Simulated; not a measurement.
AlP (I-4m2), PBEsol with spin-orbit coupling, rigid bands: Condition of this run: uniaxial stress zz = -1 GPa (compression positive) (the target of the relaxation). band gap 1.39 eV, N_c = 1.16e19 cm⁻³ and N_v = 3.30e19 cm⁻³ at 300 K, conductivity masses along y (a = (0.00, 2.72, 2.77) Å; b = (2.72, 0.00, 2.77) Å; c = (2.72, 2.72, 0.00) Å) of 0.387 mₑ (electrons) and 0.595 mₑ (holes). Take k_BT = 0.02585 eV.

### Question
What built-in voltage has an abrupt junction with N_A = 1e17 and N_D = 1e18 cm⁻³, all dopants ionised?

### Answer
V_bi = E_g/e − (k_BT/e) ln(N_c N_v/(N_A N_D)) = 1.39 − 0.02585 × 8.25 = 1.18 V. It follows the computed gap one for one.

### Question
A film of it is 8 nm thick, with its normal along the direction named. Estimate the confinement energies in an infinite well.

### Answer
ħ²π²/(2m t²) = 0.376 eV·nm²/(m/mₑ × t²) gives 15.2 meV for electrons and 9.87 meV for holes, so the gap would widen to about 1.42 eV. Finite barriers and nonparabolic bands lower this, and with several valleys or bands the heaviest mass along the normal sets the lowest level, not this average.

### Question
What thermal injection velocity √(2k_BT/πm) limits a ballistic channel along the direction named?

### Answer
8.65e6 cm/s for electrons and 6.97e6 cm/s for holes, a ratio of √(m_h/m_e) = 1.24, for dilute carriers.

Rigid, parabolic bands with the computed gap; masses take one relaxation time for all states.
